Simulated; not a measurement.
Base system: a 15-atom supercell of La2O3 (space group P-3m1, No. 164; a = 3.935 Å, c = 6.126 Å) at its relaxed geometry.

Method: plane-wave PAW DFT at the r2SCAN level (unnamed code 500 eV), scalar-relativistic without spin-orbit coupling.

Base values:

| Quantity | Result |
|---|---|
| Pressure | 0.0 GPa |
| Mean distance from the defect site to its nearest host atoms | 2.73 Å |

It is then changed as follows: a neutral O vacancy on the octahedral site (six La neighbours), atoms relaxed at fixed cell, starting from a slightly rattled geometry.

### Question
Estimate the effect on the pressure, mean distance from the defect site to its nearest host atoms and largest displacement of a host atom from its site in the perfect cell.

### Answer
The pressure goes from zero to 3.3 GPa; the mean distance from the defect site to its nearest host atoms grows by 0.06 Å (2.73 Å → 2.79 Å); the largest displacement of a host atom from its site in the perfect cell is 0.07 Å.

In so small a cell the defect repeats every few ångströms: this is an ordered compound, not a dilute defect. Seeded moments were not kept for O vacancy. The defect cell is spin-polarised and ends with 0.0 μB.
